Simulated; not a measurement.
All values below come from PBE (plane waves to 420 eV, PAW).

Electrostatic potential energy of an electron, averaged over planes parallel to the surface, in eV from the Fermi level, for NH3 on the 1x1 (111) surface of fcc Ag, one in a 2x2 cell, started at the site 'top Ag':

(z (Å), V (eV)): (5.30, 4.41); (5.59, 4.41); (5.89, 4.41); (6.18, 4.41); (6.48, 4.40); (6.77, 4.39); (7.07, 4.36); (7.36, 4.30); (7.66, 4.17); (7.95, 3.91); (8.24, 3.35); (8.54, 2.12); (8.83, -1.05); (9.13, -6.27); (9.42, -10.61); (9.72, -12.03); (10.01, -10.01); (10.31, -5.39); (10.60, -0.65); (10.89, 0.93); (11.19, -1.10); (11.48, -5.99); (11.78, -10.42); (12.07, -12.11); (12.37, -10.36); (12.66, -5.88); (12.96, -1.01); (13.25, 0.89); (13.54, -0.98); (13.84, -5.85); (14.13, -10.33); (14.43, -12.09); (14.72, -10.43); (15.02, -6.01); (15.31, -1.11); (15.61, 0.91); (15.90, -0.74); (16.19, -5.47); (16.49, -10.04); (16.78, -12.03); (17.08, -10.58); (17.37, -6.26); (17.67, -1.12); (17.96, 1.96); (18.26, 3.02); (18.55, 3.16); (18.84, 2.19); (19.14, 0.34); (19.43, -1.38); (19.73, -1.83); (20.02, 0.53); (20.32, 1.77); (20.61, 2.19); (20.91, 2.36); (21.20, 2.44); (21.49, 2.47); (21.79, 2.49); (22.08, 2.50); (22.38, 2.51); (22.67, 2.51); (22.97, 2.51); (23.26, 2.51); (23.56, 2.51); (23.85, 2.51); (24.14, 2.51)

Set-up: 20 atoms, 7.1 Å thick at the start under the adsorbate (thin: gaps and levels are the slab's own); mesh 6x6x1; 0.1 eV smearing; dipole correction on; 8 atoms held, the rest relaxed; symmetry of the start imposed; no spin, no spin-orbit, no U, no dispersion correction. At the end it is bonded to Ag. In PBE it is, or lies within 0.03 eV of, the lowest of the starts that converged.

The surface cell has an area of 29.81 Å². What dipole along the normal does the step between the two vacuum levels imply?

the top vacuum level lies 1.90 eV below the bottom one; p = −ε₀ A ΔV (ε₀ = 0.005526 e/(V·Å)) gives 0.31 e·Å a cell.
